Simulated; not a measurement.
Start from BAs in the zinc blende structure (space group F-43m, No. 216; a = 4.768 Å). Axes: x, y, z lie along the cube axes.

Calculations: PBEsol (PAW; 420 eV plane waves; no spin-orbit coupling).

The change: tensor shear ε_yz = −3.68 % (engineering shear γ = -0.0736); the atoms relax in the strained cell.

Question: Predict the stress tensor and what it implies for the stiffness.

Answer: Stress of the strained cell less that of the base (GPa, compression positive):
```
  -0.13    0.00    0.00
   0.00    0.89   11.10
   0.00   11.10    0.89
```

Then −Δσ/γ with γ = 2ε = -0.0736 gives secant stiffness values (nonlinear terms included at this strain): C44 ≈ 151 GPa.

As a check, the harmonic strain energy −½ V₀ Δσ:ε is 35 meV/atom; the computed energy rise is 35 meV/atom.

No phonon test of stability was made.
